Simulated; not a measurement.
Response to strain in AlAs

Consider AlAs in the wurtzite structure (space group P6_3mc, No. 186; a = 4.003 Å, c = 6.581 Å; a model cell, its experimental status unchecked).

Strains are applied to the cell and any free atomic positions relax.

Calculations: plane-wave PAW DFT at the PBEsol level (unnamed code 420 eV), scalar-relativistic without spin-orbit coupling.

Computed cases, in order: isotropic strain −2.24 %; isotropic strain −1.50 %; isotropic strain −0.77 %; the unstrained base; isotropic strain +3.41 %.

Question: Between which two neighbouring cases does the gap turn between direct and indirect?

Answer: Between the unstrained base (1.64 eV, indirect, Γ → L–M (20 % along)) and isotropic strain +3.41 % (1.17 eV, direct at Γ). The whole series: isotropic strain −2.24 %: 1.62 eV, indirect, Γ → M; isotropic strain −1.50 %: 1.63 eV, indirect, Γ → M; isotropic strain −0.77 %: 1.65 eV, indirect, Γ → M; the unstrained base: 1.64 eV, indirect, Γ → L–M (20 % along); isotropic strain +3.41 %: 1.17 eV, direct at Γ.

No phonon test of stability was made. This is not the structure that AlAs has at room temperature and ambient pressure.
